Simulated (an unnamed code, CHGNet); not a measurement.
For LaBr3 (P6₃/m, No. 176), the machine-learned potential CHGNet-r²SCAN (trained on r²SCAN data) gives:

equilibrium lattice constant a: 8.107 Å
c axis length: 4.500 Å

Task: What does r²SCAN in the unnamed code (PAW) give for the same quantities?

Result: 
- lattice constant a: 8.073 Å (shrinks by 0.4 %)
- lattice parameter c: 4.514 Å (goes up by 0.3 %)

Changes are worked out from the printed values.

Unless a cell is named, each level is at its own relaxed cell (CHGNet-r²SCAN 32.02, r²SCAN 31.85 Å³/atom).

The unnamed code's density-functional and Hartree–Fock values are scalar-relativistic unless marked +SOC, with PAW data made under PBE.

The unnamed code is a program for electronic structure.
